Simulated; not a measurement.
Free surfaces of fcc Al compared: ab-initio MD of thin slabs with both faces free, started from the bulk cut in vacuum, in-plane cell fixed at 1.008 times the relaxed lattice, 10.0 to 10.0 ps sampled. Level of theory: PBE (plane waves, PAW). No spin polarisation or spin-orbit coupling; a denser in-plane k-mesh moved forces by up to 0.08 eV/Å rms. No plane showed diffusion. Mean-square motions measure the thermal (phonon) amplitude about each atom's mean position. The cells admit only reconstructions that fit them. The slabs differ in thickness and in-plane cell size, which set the long-wave bending motions they allow, and the k-mesh is coarse (2×2×1), so differences in normal motion between the rows aren't due to the face alone. Bonds are counted up to Al-Al 3.5 Å.

| face | T (K) | mean-square normal motion, outer planes (Å²) | the same, middle plane (Å²) | spread of site heights in the outer planes (Å) | coordination in the outer planes |
|---|---|---|---|---|---|
| (100), 6 planes, 48 atoms | 313 | (withheld) | (withheld) | (withheld) | (withheld) |
| (111), 4 planes, 64 atoms | 291 | 0.021 | 0.011 | 0.01 | 9.0 |

What belongs in the gaps?


- (100), 6 planes, 48 atoms, mean-square normal motion, outer planes (Å²): 0.014
- (100), 6 planes, 48 atoms, the same, middle plane (Å²): 0.009
- (100), 6 planes, 48 atoms, spread of site heights in the outer planes (Å): 0.00
- (100), 6 planes, 48 atoms, coordination in the outer planes: 8.0
